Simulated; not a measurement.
Starting structure for a constructed model of the (100) surface of fcc Pd, a layer of Co in place of the second plane (bottom of the slab: a bare face, its two planes held).

```
CELL_PARAMETERS angstrom
      2.78861     0.00000     0.00000
      0.00000     2.78861     0.00000
      0.00000     0.00000    26.00000
ATOMIC_POSITIONS crystal
  Pd 0.50000 0.50000 0.31340
  Pd 0.00000 0.00000 0.38924
  Pd 0.50000 0.50000 0.46508
  Pd 0.00000 0.00000 0.54092
  Co 0.50000 0.50000 0.61376
  Pd 0.00000 0.00000 0.68660
```

The numbers are results of PBE (plane waves to 420 eV, PAW), not measurements.

Set-up: 6 atoms, 9.7 Å thick at the start (thin: gaps and levels are the slab's own); mesh 13x13x1; 0.1 eV smearing; dipole correction on; 2 atoms held, the rest relaxed; symmetry of the start imposed; spin-polarised, no spin-orbit, no U. Held atoms (counted from 1): 1, 2.

### Question
Which atoms move most when this structure relaxes, how far, and what energy is gained?

### Answer
the energy falls by 0.18 eV. The run ends with a moment of 3.0 μB a cell. It is one candidate, not shown to be the stable structure of the face. Moves over a fifth of the largest (Å, atoms counted from 1):

```json
[
 {"atom": "Pd6", "Δx": "0.00", "Δy": "0.00", "Δz": "-0.31"},
 {"atom": "Co5", "Δx": "0.00", "Δy": "0.00", "Δz": "-0.11"}
]
```

Path of the relaxation:

```json
[
 {"step": "1", "E − E_final (eV)": "0.178", "largest force component (eV/Å)": "0.956"},
 {"step": "2", "E − E_final (eV)": "0.010", "largest force component (eV/Å)": "0.129"},
 {"step": "3", "E − E_final (eV)": "0.000", "largest force component (eV/Å)": "0.054"},
 {"step": "4", "E − E_final (eV)": "0.000", "largest force component (eV/Å)": "0.004"}
]
```
